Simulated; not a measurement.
**Migration barriers: Ti vacancy in TiO2 (Pbcn), charge state -4**

Defect: Ti vacancy in TiO2 (Pbcn), charge state -4. All values below come from PBE, PAW (plane waves to 420 eV).

Cell of 96 host sites held at the relaxed PBE lattice; the Γ point alone; Fermi-Dirac width 0.01 eV, spin-restricted; finite-size errors left in. Energies are static. The charge state is imposed; whether it is stable for some Fermi level was not computed. Forms of the defect that were not tried may lie lower.

Barriers: single points on a 2×2×2 k-point mesh shifted by half a step at the bands' geometries.

```
Route                                                     Start site over the lowest site run (eV)  Hop (Å)  Forward barrier (eV)  Backward barrier (eV)                                             Neighbours at the start                      Neighbours at the saddle  Saddle order  Forward, on the band's own sampling (eV)
--------------------------------------------------------  ----------------------------------------  -------  --------------------  ---------------------  ------------------------------------------------------------------  --------------------------------------------  ------------  ----------------------------------------
one Ti atom jumps into the vacancy from a nearby Ti site                                      0.00     2.75                  1.78                   1.78  O at 1.83, O at 1.89, O at 1.91, O at 2.06, O at 2.09, O at 2.10 Å  O at 1.78, O at 1.79, O at 1.87, O at 1.97 Å   not checked                                      1.75
```

Paths come from nudged elastic bands with a climbing image. The band in the table also has a shoulder on its way up to the saddle (1.34, 1.47, then 1.75 eV at successive images), so a second hump between its images is not ruled out and its barrier is provisional.   A further band (one Ti atom jumps into the vacancy from a nearby Ti site, 3.47 Å) gave 2.03 eV forward on its own sampling, 2.03 eV above the lowest site run, but a shoulder points to a second hump between its images, so it is not taken as a result. A further band (one Ti atom jumps into the vacancy from a nearby Ti site, 3.37 Å) gave 2.08 eV forward on its own sampling, 2.08 eV above the lowest site run, but a shoulder points to a second hump between its images, so it is not taken as a result.
